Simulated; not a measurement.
## silicon: the defect Pd interstitial

All values below come from PBE, PAW (plane waves to 420 eV). Cell: 64 sites, 2×2×2; final energies on a 2×2×2 shifted mesh. Site at the start: void with 6Si nearest. Charged cells carry a point-charge image correction with potential alignment at far atoms. Dielectric constants: PBE linear response of the host. Host gap at this level: 0.61 eV. A cell of this size leaves errors of a few tenths of an eV. PBE underestimates the host's gap, which shifts levels and can delocalise carriers. Spin–orbit coupling is left out. Each state is the lowest found from its start.

Formation energies E_f are given with the Fermi level at the valence-band maximum. Chemical conditions: host crystal and elements as references (Δμ(Pd) = 0.00 eV; Pd taken from its element, since no compound that bounds it was computed at this level; only phases computed here count, gases as isolated molecules at 0 K). Reference phases: Pd: fcc Pd.

The name describes the start; the neighbours show where the added atom ended. For charge 0 only the nearest shell is listed; more Si atoms follow at about 2.75 Å, so the lengths of the lists don't compare coordination between charges.

```
charge         moment (μB)  point group  largest move off a lattice site (Å)                    neighbours of the added atom at the end (Å)  image correction with alignment (eV)  E_f, host crystal and elements as references (eV)
------  ------------------  -----------  -----------------------------------  -------------------------------------------------------------  ------------------------------------  -------------------------------------------------
+2†     not spin-polarised            –                                 0.17  Si 2.40, Si 2.40, Si 2.40, Si 2.47, Si 2.47, Si 2.49, Si 3.03                                  0.88                                                  –
+1†               quenched            –                                 0.17  Si 2.40, Si 2.40, Si 2.41, Si 2.50, Si 2.52, Si 2.53, Si 2.85                                  0.36                                                  –
0       not spin-polarised           Td                                 0.11                             Si 2.47, Si 2.47, Si 2.47, Si 2.48                                  0.00                                               0.61
```

† Not settled in this cell, so no level is given: charge +2: carriers not clearly localised, level within 0.1 eV of a band edge or past it; charge +1: a level filled in part, carriers not clearly localised, level within 0.1 eV of a band edge or past it.

Point groups are those of the whole cell at tolerances of 0.03 and 0.1 Å ("near" where only the looser one holds); none is given for unsettled states.

Starting moments that weren't kept: charge +1 began with 1 μB and ended with 0.0.

No other site or start that was run ended lower by more than 0.1 eV.

Flagged in the runs: a strain field that reaches the edge of the cell.
